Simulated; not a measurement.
KI: energy against volume

KI (rock salt, Fm-3m, 46.315 Å³/atom at rest, cube axes along x, y and z) under an equal strain ε along all three axes. PBE in a plane-wave DFT program (PAW, default set), 420 eV, 8×8×8 Γ-centred mesh, Fermi-Dirac smearing 0.05 eV; ions are relaxed within the symmetry of each cell.

Here V stands for volume and E for E less E0.

| volume (Å³/atom) | E less E0 (meV/atom) | pressure (GPa) |
|---|---|---|
| 42.271 | ? | ? |
| 43.592 | 5.94 | 0.74 |
| 44.262 | 3.27 | 0.53 |
| 44.940 | 1.43 | 0.34 |
| 45.624 | 0.35 | 0.16 |
| 46.315 | 0.00 | 0.00 |
| 47.013 | 0.34 | -0.15 |
| 47.719 | 1.33 | -0.29 |
| 48.431 | 2.93 | -0.43 |
| 49.150 | 5.12 | -0.55 |

Fit E of the 9 rows that show it with the third-order Birch-Murnaghan form, a cubic in V^(-2/3). With u = V^(-2/3) - 0.0776, the rows have u = 0.0031351, 0.0023183, 0.0015124, 0.0007197, -0.0000612, -0.0008306, -0.0015897, -0.0023365, -0.0030723. Least squares gives E = 0.002 + 68.7·u + 573056·u² + 2837324·u³. Residuals (row less fit): 0.003, -0.007, 0.004, 0.001, 0.000, 0.001, 0.000, -0.004, 0.002; standard error 0.004 (degrees of freedom: 5). Its minimum lies at u = -0.0000600, so V0 = (0.0775400)^(-3/2) = 46.31. There d²E/du² = 1145000 and d³E/du³ = 1.702e7, so B0 = (4/9) × 46.31^(-7/3) × 1145000 × 0.160218 = 10.6 GPa (the last factor turns the table's units into GPa).

Q: Estimate the missing E (V = 42.271); what did the run itself give?

A: u = 0.0048084, so E = 0.002 + 68.7 × 0.0048084 + 573056 × 0.0048084² + 2837324 × 0.0048084³ = 13.897 meV/atom. The calculation gives 13.91 meV/atom, 0.013 meV/atom above the prediction (0.1 % of the range of E in the table). The row lies outside the fitted rows, so this is an extrapolation. The fitted rows scatter only by rounding.

Other structures, which can take over under pressure, weren't tried. Rows are the converged runs of the series near zero and its far end; series whose fitted rows scatter by over a few per cent of the range, as at a crossing or softening among them, aren't shown in this form.
